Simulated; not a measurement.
Functionals compared on the (100) surface of ScAl3 in its 1x1 cell (cut with top plane Al + Sc, bottom plane 2 Al), outermost plane spacing 2.05 Å in the ideal cut, in the program (plane waves, PAW). The structure was relaxed with PBE; the other rows are single points on it, each with its references at the same level. Cutoff 420 eV (500 eV for r2SCAN). The surface energy is the mean of two unlike faces.

Set-up: 12 atoms, Al9Sc3, 10.3 Å thick at the start (thin: gaps and levels are the slab's own); mesh 9x9x1; 0.1 eV smearing; dipole correction on; all atoms relaxed; symmetry of the start imposed; no spin, no spin-orbit, no U. These notes are the PBE run's.

```tsv
functional	surface energy (J/m²)	work function of the top face (eV)	rough cost of the single point
PBE	1.34	3.74	–
LDA	1.58	3.94	about 23 core-seconds (a rough figure)
PBEsol	1.51	3.80	roughly 20 core-seconds
RPBE	1.21	3.63	very roughly 22 core-seconds
r2SCAN	[?]	[?]	roughly 40 core-seconds
```

Some entries are withheld; supply them.


- r2SCAN, surface energy (J/m²): 1.46
- r2SCAN, work function of the top face (eV): 3.77

The program is a code for electronic structure.
